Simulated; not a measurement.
Computed paths: interstitial H in ZrC (Fm-3m), neutral cell

Defect: interstitial H in ZrC (Fm-3m), neutral cell. The numbers are results of PBE, PAW (plane waves to 420 eV), not measurements.

Cell of 64 host sites held at the relaxed PBE lattice; a 2×2×2 k-point mesh shifted by half a step; Fermi-Dirac width 0.10 eV, spin-restricted; finite-size errors left in. Static, classical nuclei. Sites that were not tried may lie lower.

Barriers: single points on a 3×3×3 k-point mesh shifted by half a step at the bands' geometries.

```json
[
 {"Route": "a direct jump of one H atom", "Start site over the lowest site run (eV)": "0.00", "Hop (Å)": "1.28", "Forward barrier (eV)": "0.26", "Backward barrier (eV)": "0.26", "Neighbours at the start": "C at 1.15; 3 Zr at 2.02 Å", "Neighbours at the saddle": "C at 1.12; 2 Zr at 1.91 Å", "Saddle order": "not checked, on a symmetry element", "Forward, on the band's own sampling (eV)": "0.26"}
]
```

The H atom stays bound to the same C atom throughout this jump. Long-range diffusion also needs jumps from one C atom to another, whose barrier isn't given here.

Paths come from nudged elastic bands with a climbing image.  A band can be held on a symmetry element, so unchecked saddle points there may be too high.

The whole set of runs took roughly 2.0 core-hours.
